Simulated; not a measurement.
## Planar faults of Nb

In-plane lattice held at the perfect crystal's; energies per fault against the perfect crystal. Niobium is bcc in nature: the close-packed 3C (fcc) and 2H (hcp) crystals here are hypothetical, and a negative energy means that the fault lowers the energy of such a crystal.

Level of theory: PBE (plane waves to 420 eV, PAW). Spin–orbit coupling is left out; the runs are not spin-polarised.

```
fault                  layers in the cell  energy (mJ/m²)  excess height (Å)
---------------------  ------------------  --------------  -----------------
extrinsic fault in 3C                  10              25              +0.23
E fault in 2H                          11             -25              +0.01
I1 fault in 2H                         12             -55               0.00
I2 fault in 2H                         14             -35              +0.01
intrinsic fault in 3C                   8             110              +0.26
twin boundary in 3C                    12              30              +0.13
```
